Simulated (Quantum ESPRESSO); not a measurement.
```
CELL_PARAMETERS angstrom
      2.11838    -5.64932     0.00000
      2.11838     5.64932     0.00000
      0.00000     0.00000     4.31520
ATOMIC_POSITIONS crystal
  Ca 0.35566 0.64434 0.76159
  Ca 0.64434 0.35566 0.25000
  Ga 0.06499 0.93501 0.75000
  Ga 0.93501 0.06499 0.25000
```

Method of the run: PBEsol, GBRV 1.5 ultrasoft (PBESOL) pseudopotentials (plane waves; Quantum ESPRESSO).

The set-up and first iterations of a Quantum ESPRESSO log for CaGa (Cm, 4 atoms in the cell):

```
     Message from routine setup:
     using ibrav=0 with symmetry is DISCOURAGED, use correct ibrav instead
     G-vector sticks info
     --------------------
     sticks:   dense  smooth     PW     G-vecs:    dense   smooth      PW
     Sum        1709    1359    433                46537    33299    5897

     bravais-lattice index     =            0
     lattice parameter (alat)  =      11.4015  a.u.
     unit-cell volume          =     696.9906 (a.u.)^3
     number of atoms/cell      =            4
     number of atomic types    =            2
     number of electrons       =        58.00
     number of Kohn-Sham states=           29
     kinetic-energy cutoff     =      50.0000  Ry
     charge density cutoff     =     250.0000  Ry
     scf convergence threshold =      1.0E-10
     mixing beta               =       0.7000
     number of iterations used =            8  plain     mixing
     Exchange-correlation= SLA  PW   PSX  PSC
   [... lines left out ...]
     Q(r) pseudized with  8 coefficients,  rinner =    1.250   1.250   1.250
                                                       1.250   1.250

     atomic species   valence    mass     pseudopotential
     Ca               10.00    40.07800     Ca( 1.00)
     Ga               19.00    69.72300     Ga( 1.00)

      2 Sym. Ops. (no inversion) found

   Cartesian axes

     site n.     atom                  positions (alat units)
         1        Ca     tau(   1) = (   0.3511064   0.2703014   0.5446990  )
         2        Ca     tau(   2) = (   0.3511064  -0.2703014   0.1788039  )
         3        Ga     tau(   3) = (   0.3511064   0.8146307   0.5364118  )
         4        Ga     tau(   4) = (   0.3511064  -0.8146307   0.1788039  )

     number of k points=    24  Gaussian smearing, width (Ry)=  0.0073
                       cart. coord. in units 2pi/alat
        k(    1) = (   0.0000000   0.0000000   0.0000000), wk =   0.0312500
        k(    2) = (   0.0000000   0.0000000   0.3495449), wk =   0.0625000
        k(    3) = (   0.0000000   0.0000000  -0.6990897), wk =   0.0312500
   [... 21 lines left out ...]

     Dense  grid:    46537 G-vectors     FFT dimensions: (  60,  60,  45)

     Smooth grid:    33299 G-vectors     FFT dimensions: (  54,  54,  40)

     Initial potential from superposition of free atoms

     starting charge      55.9896, renormalised to      58.0000
     Self-consistent Calculation

     iteration #  1     ecut=    50.00 Ry     beta= 0.70

     total energy              =    -976.01162372 Ry
     estimated scf accuracy    <       6.42682773 Ry

     iteration #  2     ecut=    50.00 Ry     beta= 0.70

     total energy              =    -979.04687750 Ry
     estimated scf accuracy    <       5.50161431 Ry

     iteration #  3     ecut=    50.00 Ry     beta= 0.70

     total energy              =    -979.72297122 Ry
     estimated scf accuracy    <       0.24249978 Ry
```

### Question
Will this run converge, and how will it end?

### Answer
The run ended unconverged after 100 iterations. It gives no final result for the task that was set. The log goes on:

```
   [... 95 blocks of this kind left out ...]

     iteration # 99     ecut=    50.00 Ry     beta= 0.70

     total energy              =    -979.78075505 Ry
     estimated scf accuracy    <       0.00024772 Ry

     iteration #100     ecut=    50.00 Ry     beta= 0.70

     total energy              =    -979.78076815 Ry
     estimated scf accuracy    <       0.00051745 Ry
     End of self-consistent calculation

     convergence NOT achieved after 100 iterations: stopping

   JOB DONE.
```

The starting cell comes from a database of computed structures (which also holds hypothetical and non-ambient phases and stackings), without a prior relaxation at this level. Its lattice was rescaled by up to half a per cent. One atom was moved a little off its site on purpose.

The run was DFT, PBEsol, plane waves, GBRV 1.5 ultrasoft (PBESOL) pseudopotentials. Main settings of its input:

ecutwfc: 50 Ry
ecutrho: 250 Ry
occupations: smearing
smearing: gauss
degauss: 0.0073499 Ry
potentials: {Ca: ca_pbesol_v1.uspp.F.UPF, Ga: ga_pbesol_v1.4.uspp.F.UPF}
K_POINTS: automatic 4 4 4 0 0 0
nbnd: 29
conv_thr: 1e-10 Ry
